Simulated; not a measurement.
**Sn, response to strain**

Base system: Sn in the diamond structure (space group Fd-3m, No. 227; relaxed with 0.1 eV smearing).

```
Sn
1.0
    0.00000     3.32790     3.32790
    3.32790     0.00000     3.32790
    3.32790     3.32790     0.00000
Sn
2
Cartesian
  3.32790   3.32790   3.32790
  4.99185   4.99185   4.99185
```

Cartesian axes are those of the cell as printed.

Strains are applied to the cell and any free atomic positions relax; under biaxial strain the out-of-plane vector relaxes too.

All numbers come from DFT with PBE, PAW potentials and a 420 eV plane-wave cutoff, no SOC, earlier PAW set.

Candidates:
(a) strain tensor (xx, yy, zz, yz, xz, xy) = (+0.17, +0.79, −0.52, +1.12, +0.59, +1.16) %
(b) uniaxial strain ε_zz = −4.59 %
(c) biaxial strain −4.41 %, plane normal [110], relaxed out of plane
(d) biaxial strain −2.60 %, plane normal [001], relaxed out of plane
(e) biaxial strain +1.04 %, plane normal [110], relaxed out of plane

Notes on the quantities. energy relative to the base: free energy F.

Question: Order them by energy relative to the base, highest first.

Answer: (c) biaxial strain −4.41 %, plane normal [110], relaxed out of plane (+34 meV/atom), (b) uniaxial strain ε_zz = −4.59 % (+14 meV/atom), (d) biaxial strain −2.60 %, plane normal [001], relaxed out of plane (+9.3 meV/atom), (a) strain tensor (xx, yy, zz, yz, xz, xy) = (+0.17, +0.79, −0.52, +1.12, +0.59, +1.16) % (+3.7 meV/atom), (e) biaxial strain +1.04 %, plane normal [110], relaxed out of plane (+1.8 meV/atom)

A biaxial case was relaxed in a doubled cell and then solved in the primitive one. Whether these cells are dynamically stable was not tested.
